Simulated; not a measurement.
## What pressure 45 GPa does to SiO2

The parent structure is SiO2 (space group P3_121, No. 152; a = 4.9484 Å, c = 5.4413 Å).

It is then changed as follows: a hydrostatic pressure of 45 GPa.

Computed with PBEsol, without spin-orbit coupling, earlier PAW set. Γ-centred 8×8×6 mesh, Fermi–Dirac width 0.05 eV.

```csv
quantity,base,changed,shift
density,2.59 g/cm³,4.10 g/cm³,+1.51 g/cm³
lattice parameter a,4.948 Å,4.111 Å,-0.8379 Å
c/a ratio,1.100,1.213,+0.1136
shortest interatomic distance,1.620 Å,1.591 Å,-0.029 Å
enthalpy H = E + PV relative to the base's energy,–,+2.71 eV/atom,–
band gap (an upper bound: an edge found on the path is not a true extremum; the changed cell),5.72 eV,6.86 eV,+1.14 eV
```

Final structure:

```
CELL_PARAMETERS angstrom
      4.11054     0.00000     0.00000
     -2.05527     3.55984     0.00000
      0.00000     0.00000     4.98686
ATOMIC_POSITIONS crystal
  Si 0.41510 0.00000 0.83333
  Si 0.00000 0.41510 0.16667
  Si 0.58490 0.58490 0.50000
  O  0.34682 0.33562 0.75267
  O  0.66438 0.01120 0.08600
  O  0.98880 0.65318 0.41933
  O  0.01120 0.66438 0.91400
  O  0.33562 0.34682 0.24733
  O  0.65318 0.98880 0.58067
```

Load acts through the strain it causes; cell and atoms are relaxed under it. Whether these cells are dynamically stable was not tested. The compressed cell is α-quartz kept in its own structure type, with four-coordinated silicon, and is hypothetical at this pressure: silica is then stable as stishovite, with six-coordinated silicon, which was not computed.
